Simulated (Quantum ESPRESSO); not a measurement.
## Several settings converged on HfO₂ (I4mm, 3 atoms in the cell)

```xyz
3
Lattice="1.7907 -1.7907 2.5324 1.7907 1.7907 2.5324 -1.7907 -1.7907 2.5324" Properties=species:S:1:pos:R:3 pbc="T T T"
Hf     0.0354    -0.0354     0.0000
O      0.0000    -1.7907     1.2662
O      0.0000    -5.3720     3.7986
```

Base method: PBE, PSlibrary PAW (PBE) pseudopotentials (plane waves; Quantum ESPRESSO).

Base settings: ecutwfc = 55 Ry; ecutrho = 330 Ry; occupations = smearing; smearing = fermi-dirac; degauss = 0.00147 Ry; potentials = {Hf: Hf.pbe-spn-kjpaw_psl.1.0.0.UPF, O: O.pbe-n-kjpaw_psl.0.1.UPF}; K_POINTS = automatic 3 3 3 0 0 0; conv_thr = 1e-10 Ry; mixing_beta = 0.3.

The count of work is k-points × plane waves × bands × iterations; it is no time. 

**The cutoff for other potential files**

Level: DFT, PBE, plane waves, GBRV 1.5 ultrasoft (PBE) pseudopotentials.

In this ladder: pseudopotentials = {Hf: hf_pbe_v1.uspp.F.UPF, O: o_pbe_v1.2.uspp.F.UPF}. Moved along: ecutrho.

The second cell is the first with its lattice scaled by 0.98.

The mesh stays at the base's, so the ladder's end is converged at best in this setting alone.

Only quantities that move along the ladder and can be compared are tabulated; the gap is left out on so coarse a mesh.

```csv
ecutwfc,free energy less the last step's (meV/atom),energy of the compressed cell less the first (meV/atom),pressure (GPa),largest difference of a force vector from the last step's (eV/Å),count of work / last
18 Ry,3920.61,-36.27,-192.07,0.259,0.092
22 Ry,1193.36,52.52,-73.04,0.021,0.14
28 Ry,202.94,56.87,-13.23,0.009,0.19
34 Ry,37.36,47.62,0.29,0.009,0.28
40 Ry,12.63,47.76,2.73,0.005,0.33
48 Ry,7.22,47.43,2.96,0.002,0.40
60 Ry,1.81,47.06,3.20,0.001,0.66
80 Ry,0.00,47.00,3.12,0.000,1.0
```

Coarsest ecutwfc that holds the free energy within 5 meV/atom of the last step, with all finer ones: 60 Ry; the step before is off by 7.2 meV/atom.

Coarsest ecutwfc that holds the energy of the compressed cell less the first within 0.5 meV/atom of the last step, with all finer ones: 48 Ry, at 0.40 of the last step's count of work; the step before is off by 0.76 meV/atom.

Coarsest ecutwfc that holds the forces within 0.01 eV/Å of the last step, with all finer ones: 28 Ry, at 0.19 of the last step's count of work; the step before is off by 0.021 eV/Å.

At the lowest cutoff the pressure lies 195 GPa under the last step's, the usual sign of Pulay stress in an incomplete plane-wave basis.

**The density cutoff**

The second cell is the first with its lattice scaled by 0.98.

The mesh stays at the base's, so the ladder's end is converged at best in this setting alone.

Only quantities that move along the ladder and can be compared are tabulated; the gap is left out on so coarse a mesh.

| ecutrho | free energy less the last step's (meV/atom) | energy of the compressed cell less the first (meV/atom) | pressure (GPa) | largest difference of a force vector from the last step's (eV/Å) |
|---|---|---|---|---|
| 110 Ry | -76.21 | 16.31 | 5.27 | 0.060 |
| 165 Ry | -8.47 | 17.63 | -3.21 | 0.001 |
| 220 Ry | -1.06 | 17.40 | -3.94 | 0.003 |
| 275 Ry | -0.22 | 17.19 | -3.85 | 0.000 |
| 330 Ry | -0.16 | 17.18 | -3.91 | 0.000 |
| 440 Ry | -0.05 | 17.18 | -3.91 | 0.000 |
| 550 Ry | -0.02 | 17.17 | -3.92 | 0.000 |
| 660 Ry | 0.00 | 17.17 | -3.91 | 0.000 |
| 880 Ry | 0.00 | 17.17 | -3.91 | 0.000 |

Coarsest ecutrho that holds the energy of the compressed cell less the first within 0.2 meV/atom of the last step, with all finer ones: 275 Ry; the step before is off by 0.23 meV/atom.

Coarsest ecutrho that holds the pressure within 0.05 GPa of the last step, with all finer ones: 330 Ry; the step before is off by 0.06 GPa.

Coarsest ecutrho that holds the forces within 0.02 eV/Å of the last step, with all finer ones: 165 Ry; the step before is off by 0.060 eV/Å.

The energy difference between the two cells stays within 1 meV/atom of the last step's from 110 Ry on, the total only from 275 Ry on: much of the error is common to both cells and cancels.

On the base run: the starting cell has typed, rounded lattice constants, without a prior relaxation at this level. Its lattice was rescaled by up to half a per cent. One atom was moved a little off its site on purpose. In the base run, with a pressure of about -4 GPa the cell is away from its equilibrium volume at this level.
